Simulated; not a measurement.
**PtS, response to strain**

Consider PtS (space group P4_2/mmc, No. 131; a = 3.4751 Å, c = 6.0673 Å). Axes: x, y, z lie along a, b, c of the conventional cell.

Strains are applied to the cell and any free atomic positions relax; under biaxial strain the out-of-plane vector relaxes too.

Computed with PBEsol (plane waves to 420 eV, PAW, spin-orbit coupling left out).

Notes on the quantities. pressure: mean of the normal stresses, compression positive.

| case | ratio −ε⊥/ε∥ | width of the top valence band | band gap | pressure |
|---|---|---|---|---|
| base | – | 1.62 eV | 0.52 eV | -0.01 GPa |
| biaxial strain +0.60 %, plane normal [001], relaxed out of plane | – | 1.50 eV | 0.54 eV | -0.64 GPa |
| biaxial strain +1.20 %, plane normal [001], relaxed out of plane | 0.84 | 1.38 eV | 0.55 eV | -1.26 GPa |
| biaxial strain +1.80 %, plane normal [001], relaxed out of plane | 0.83 | 1.27 eV | 0.55 eV | -1.88 GPa |
| biaxial strain +2.40 %, plane normal [001], relaxed out of plane | 0.82 | 1.16 eV | 0.56 eV | -2.50 GPa |
| biaxial strain +3.00 %, plane normal [001], relaxed out of plane | 0.81 | 1.13 eV | 0.56 eV | -3.11 GPa |

With Pt present, leaving out spin-orbit coupling can change the band edges. No phonon test of stability was made.

The program is a code for electronic structure.
